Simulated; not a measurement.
Step 4 of a relaxation of a melt-quenched model of amorphous Si$_{24}$O$_{49}$Li$_{2}$. It is a model cell: composition and starting density were chosen by hand, and all elements were melted together.

```xyz
75
Lattice="10.5605 0.0179 -0.2777 0.0179 10.5183 -0.1342 -0.2777 -0.1342 10.0150" Properties=species:S:1:pos:R:3 pbc="T T T"
Si     1.0877     0.9298     7.7473
Si     8.3697     4.6874     0.6706
Si     1.0292     4.9020     1.3993
Si     3.8310     1.0205     6.7210
Si     3.2006     6.8312     7.7309
Si     9.4143    10.2769     6.1165
Si     1.2560     7.2388     9.7848
Si     5.1553     6.4377     5.8933
Si     8.0600     6.4001     5.0750
Si     2.0181     2.5350     0.0169
Si    10.2205     1.1380    -0.2656
Si     1.3495     4.8457     4.4566
Si     6.7062     1.0139     6.9086
Si     8.1221     7.4317     2.1527
Si     2.5612     7.5553     4.9929
Si     3.6113     4.1480     6.4515
Si     9.8199     8.9286     0.1489
Si     8.1661     3.1636     8.1663
Si     4.2015     1.2461     1.5852
Si     9.1004     3.6762     5.1595
Si     7.9145     1.0257     4.2336
Si     6.1330     9.8565     2.3393
Si     3.5625    10.1975     3.8059
Si     9.6594     7.5772     7.4999
O      7.5846     3.5030     1.3713
O      8.9225     6.5745     6.4538
O      2.6177     4.1172     5.1653
O      3.1160     0.4784     2.5875
O      9.3929    10.4982     0.3713
O      7.7493     6.0940     1.3074
O     10.0438     8.8445     6.5298
O      5.0868     9.6030     3.5673
O      7.2544     0.5155     2.8195
O      5.2428     0.3599     7.2382
O      5.0634     4.7968     6.0042
O      1.3526     4.4252     2.9047
O      7.9830     4.8002     4.7458
O      0.8036     1.8494     0.9075
O      9.4152     8.1331     1.4853
O      6.7757     2.3758     7.8072
O      5.0745     2.4366     2.1489
O     10.0074     4.7392     0.8503
O      3.8414     2.6362     6.9914
O      5.3144     0.0033     1.1968
O      7.8970     4.5225     9.0186
O      4.7842     7.0837     7.3631
O      8.0663     0.1129     7.1944
O      3.6145     0.7609     5.1390
O      0.0602     0.8564     6.4753
O      0.3617     6.7592     8.4652
O      8.8352    10.2728     4.5896
O      0.2018     0.1408     8.8722
O      8.9656     3.3775     6.7575
O      8.8290     8.1551     8.8081
O      8.8295     2.3801     4.1843
O      1.4300     6.4873     4.5082
O      4.0551     6.9100     4.7727
O      3.3754     1.6777     0.2301
O      0.0063     4.2908     5.1813
O      2.5265     8.9772     4.1899
O      0.8927     8.7776     0.2879
O      1.3343     2.3991     8.4245
O      6.7180     1.3421     5.3023
O      2.3640     7.7190     6.6195
O      6.8485     8.4501     2.0128
O      2.9674     5.1972     7.5590
O      6.5805     6.9632     5.3983
O      8.5367     7.1567     3.7142
O      2.5565     0.3042     7.4589
O      2.0725     4.0836     0.4426
O      2.7922     7.3282     9.2262
O      1.4634     6.4349     1.0829
O      8.9960     2.1424     9.1272
Li     6.8133     1.8710     1.4011
Li     6.0539     3.8754     2.3675
```

Computed with PBE, scalar-relativistic without spin-orbit coupling (plane waves to 420 eV, PAW). Sampling: the zone centre alone; Fermi-Dirac width 0.02 eV; no spin polarisation.

Problem. List the forces that the calculation returns.

Solution. 
| atom | Fx | Fy | Fz |
|---|---|---|---|
| Si1 | -0.08 | -0.06 | 0.04 |
| Si2 | 0.02 | 0.01 | 0.10 |
| Si3 | -0.11 | 0.01 | -0.16 |
| Si4 | -0.14 | 0.01 | -0.05 |
| Si5 | -0.07 | 0.03 | 0.06 |
| Si6 | -0.02 | -0.10 | 0.10 |
| Si7 | 0.00 | 0.12 | -0.11 |
| Si8 | -0.01 | -0.02 | 0.01 |
| Si9 | -0.02 | -0.10 | 0.03 |
| Si10 | -0.07 | 0.07 | -0.07 |
| Si11 | -0.01 | -0.09 | -0.04 |
| Si12 | -0.06 | -0.07 | 0.12 |
| Si13 | 0.06 | 0.03 | 0.08 |
| Si14 | -0.07 | -0.04 | -0.17 |
| Si15 | 0.13 | 0.11 | 0.19 |
| Si16 | 0.00 | 0.07 | 0.10 |
| Si17 | 0.09 | -0.01 | -0.14 |
| Si18 | 0.02 | -0.06 | 0.02 |
| Si19 | 0.07 | -0.36 | -0.06 |
| Si20 | 0.03 | 0.02 | -0.04 |
| Si21 | 0.04 | -0.02 | -0.15 |
| Si22 | -0.25 | 0.01 | -0.22 |
| Si23 | 0.06 | -0.07 | -0.10 |
| Si24 | 0.10 | 0.08 | 0.12 |
| O25 | 0.07 | 0.03 | 0.06 |
| O26 | -0.07 | -0.05 | -0.10 |
| O27 | -0.04 | -0.01 | -0.05 |
| O28 | 0.01 | 0.07 | 0.02 |
| O29 | -0.02 | 0.07 | 0.01 |
| O30 | 0.01 | 0.05 | 0.07 |
| O31 | -0.03 | -0.01 | 0.01 |
| O32 | 0.00 | 0.04 | 0.05 |
| O33 | 0.13 | 0.20 | 0.19 |
| O34 | 0.01 | -0.03 | 0.02 |
| O35 | 0.00 | -0.01 | -0.04 |
| O36 | 0.08 | 0.02 | 0.04 |
| O37 | -0.04 | 0.07 | -0.04 |
| O38 | 0.00 | 0.01 | 0.03 |
| O39 | -0.03 | -0.02 | 0.14 |
| O40 | -0.01 | -0.01 | -0.04 |
| O41 | -0.15 | -0.14 | 0.07 |
| O42 | 0.05 | -0.03 | 0.04 |
| O43 | 0.01 | 0.00 | -0.02 |
| O44 | -0.01 | 0.17 | 0.11 |
| O45 | -0.01 | 0.01 | -0.02 |
| O46 | 0.04 | -0.02 | -0.04 |
| O47 | -0.02 | 0.01 | -0.06 |
| O48 | 0.01 | 0.07 | 0.10 |
| O49 | 0.04 | 0.06 | -0.03 |
| O50 | -0.01 | -0.01 | 0.02 |
| O51 | 0.01 | -0.01 | -0.03 |
| O52 | -0.01 | 0.02 | -0.01 |
| O53 | -0.01 | -0.04 | 0.02 |
| O54 | 0.00 | 0.01 | 0.01 |
| O55 | -0.04 | -0.04 | -0.03 |
| O56 | -0.07 | -0.05 | -0.05 |
| O57 | -0.01 | -0.04 | -0.02 |
| O58 | 0.05 | 0.01 | 0.03 |
| O59 | 0.03 | 0.01 | -0.06 |
| O60 | -0.03 | 0.00 | 0.00 |
| O61 | -0.04 | -0.01 | 0.01 |
| O62 | 0.04 | 0.06 | 0.08 |
| O63 | -0.03 | 0.00 | -0.02 |
| O64 | 0.01 | -0.02 | -0.11 |
| O65 | 0.07 | -0.10 | 0.04 |
| O66 | 0.01 | -0.05 | -0.04 |
| O67 | 0.03 | 0.05 | -0.02 |
| O68 | 0.03 | -0.03 | 0.06 |
| O69 | 0.10 | -0.02 | -0.04 |
| O70 | 0.00 | 0.01 | 0.03 |
| O71 | 0.01 | -0.02 | -0.01 |
| O72 | -0.01 | -0.08 | 0.09 |
| O73 | -0.04 | 0.01 | -0.02 |
| Li74 | 0.05 | 0.00 | -0.09 |
| Li75 | 0.11 | 0.24 | -0.02 |
(forces in eV/Å)
